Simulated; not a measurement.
## Element substitutions in NaCl

Consider NaCl in the rock salt structure (space group Fm-3m, No. 225; a = 5.602 Å).

Each row replaces one element on all its sites; cell and atoms are relaxed.

All numbers come from PBEsol, spin-orbit coupling left out.

```tsv
variant	band gap	shortest interatomic distance	density
base	5.01 eV	2.801 Å	2.21 g/cm³
Na → Al	zero	2.963 Å	1.99 g/cm³
Na → Li	6.35 eV	2.532 Å	2.17 g/cm³
Cl → I	___	___	___
```

### Question
Complete the table.

### Answer

- Cl → I, band gap: 3.60 eV
- Cl → I, shortest interatomic distance: 3.201 Å
- Cl → I, density: 3.79 g/cm³

Spin-orbit coupling, missing from the scalar runs, can matter with I. No phonon test of stability was made. As relaxed here, AlCl is a hypothetical phase, not in the database extracts checked. All final runs are without spin polarisation. Gaps under 0.05 eV, about the width of the smearing, are given as zero. The zero or small gap of AlCl can change with the level of theory.
